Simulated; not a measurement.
The reference is MoTe2 (space group P6_3/mmc, No. 194; a = 3.434 Å, c = 13.329 Å; layered, stacked along the Cartesian z axis). Axes: x lies along a and z along c of the hexagonal cell.

The values are results of Kohn–Sham DFT with the PBEsol-D3(BJ) functional, run with PAW and 420 eV plane waves, spin-orbit coupling left out, not measurements.

Modification: tensor shear ε_xz = +1.00 % (engineering shear γ = 0.0200); the atoms relax in the strained cell.

**Question.** Predict the stress tensor and what it implies for the stiffness.

**Answer.** Stress of the strained cell less that of the base (GPa, compression positive):
```
   0.03    0.00   -0.96
   0.00    0.03    0.00
  -0.96    0.00    0.07
```

Then −Δσ/γ with γ = 2ε = 0.0200 gives relaxed-ion elastic constants: C55 ≈ 48 GPa.

No phonon test of stability was made.
